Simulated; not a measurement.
For a Li2O2 cell (P6₃/mmc, No. 194; start mp-558312) with all Li on one kind of site (4f), PBE (PAW) gives the values below. This isn't the known structure of lithium peroxide, which has the same space group but two kinds of Li site and is denser.

| Quantity | Value |
|---|---|
| lattice parameter a | 3.309 Å |
| c axis length | 7.907 Å |

Question: What does PBE-D3(BJ) (plane waves, PAW) give for the same quantities?

Answer: 
- lattice constant a: 3.259 Å (falls by 1.5 %)
- lattice parameter c: 7.782 Å (falls by 1.6 %)

Changes are worked out from the printed values.

Unless a cell is named, each level is at its own relaxed cell (PBE 9.37, PBE-D3(BJ) 8.95 Å³/atom).

Caveats: the relaxation could not lower the start's symmetry, so the cell can be a saddle point above a distorted one (PBE, PBE-D3(BJ)). The program's density-functional and Hartree–Fock values are scalar-relativistic unless marked +SOC, with PAW data made under PBE.

A start named mp-… is a Materials Project structure, which can be a computed phase never made.
